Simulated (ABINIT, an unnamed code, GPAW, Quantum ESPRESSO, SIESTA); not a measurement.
## Code comparison for SiC (P6_3mc, 8 atoms in the cell)

Self-consistent single point.

```xyz
8
Lattice="3.0281 0.0000 0.0000 -1.5141 2.6224 0.0000 0.0000 0.0000 9.9134" Properties=species:S:1:pos:R:3 pbc="T T T"
Si     0.0000     0.0000     0.0000
Si     0.0000     0.0000     4.9567
Si     1.5141     0.8741     7.4368
Si     0.0000     1.7483     2.4801
C      0.0000     0.0000     8.0512
C      0.0000     0.0000     3.0946
C      1.5141     0.8741     5.5841
C      0.0000     1.7483     0.6274
```

Shared settings, as the unnamed code writes them: kpoints.mp_grid.grid = 12 12 4; scf.occupations.method = gaussian; scf.occupations.width = 0.0147 Ry. Potentials and cutoffs stand in the table.

| code | model | pressure (GPa) | largest force (eV/Å) | gap on the mesh (eV) | cutoff |
|---|---|---|---|---|---|
| unnamed code | LDA (PW92), PAW files made with PBE | 7.10 | 0.366 | 2.162 | default |
| GPAW | LDA (Perdew-Wang 92), GPAW PAW datasets LDA (gpaw-data 1.0.1) | – | 0.367 | 2.159 | 950 eV |
| Quantum ESPRESSO | LDA (PZ), GBRV 1.5 ultrasoft (LDA) pseudopotentials | 7.07 | 0.366 | 2.163 | 40 Ry |
| SIESTA | LDA PW92, numerical atomic orbitals DZP, PseudoDojo LDA standard norm-conserving potentials (rewritten from UPF to PSML) | 8.55 | 0.359 | 2.162 | grid 350 Ry |
| ABINIT | LDA (PW92), norm-conserving pseudopotentials (PseudoDojo nc-sr-04 LDA standard) | 6.59 | 0.366 | 2.176 | 1116 eV |

Size of the force on each atom (eV/Å): Sizes of forces hide their directions.

```json
[
 {"code": "unnamed code", "Si1": "0.120", "Si2": "0.120", "Si3": "0.029", "Si4": "0.029", "C5": "0.217", "C6": "0.217", "C7": "0.366", "C8": "0.366"},
 {"code": "GPAW", "Si1": "0.115", "Si2": "0.115", "Si3": "0.031", "Si4": "0.031", "C5": "0.221", "C6": "0.221", "C7": "0.367", "C8": "0.367"},
 {"code": "Quantum ESPRESSO", "Si1": "0.119", "Si2": "0.119", "Si3": "0.030", "Si4": "0.030", "C5": "0.217", "C6": "0.217", "C7": "0.366", "C8": "0.366"},
 {"code": "SIESTA", "Si1": "0.075", "Si2": "0.075", "Si3": "0.029", "Si4": "0.029", "C5": "0.255", "C6": "0.255", "C7": "0.359", "C8": "0.359"},
 {"code": "ABINIT", "Si1": "0.119", "Si2": "0.119", "Si3": "0.030", "Si4": "0.030", "C5": "0.217", "C6": "0.217", "C7": "0.366", "C8": "0.366"}
]
```

A dash marks a value that a program does not give, or that is left out as unsure.

Gaps are read on the mesh.

The spread over the programs that give each value: pressure within 1.96 GPa; largest force within 0.008 eV/Å; gap on the mesh within 0.017 eV.

SIESTA uses small atom-centred bases, whose incompleteness enters pressures, forces and empty levels differently from a plane-wave cutoff. The unnamed code's pressure is given at a fixed set of plane waves, as the other plane-wave codes print theirs; with its correction for the finite basis it is 7.31 GPa (the shift of 0.21 GPa shows how far the cutoff is from converged). The pressure of GPAW is left out: its cutoff lies under the one at which its stress was checked. The same LDA comes in different parametrisations, which differ slightly. In the pressure, SIESTA (by 1.48) lies more than 1 GPa from the median of the plane-wave programs.

The starting cell was generated: these elements placed on a structure prototype, without a prior relaxation; it need not be a known phase or ordering of this composition. Its lattice was rescaled by a random factor within 2.5 % of one.

Keys are those of the unnamed code.
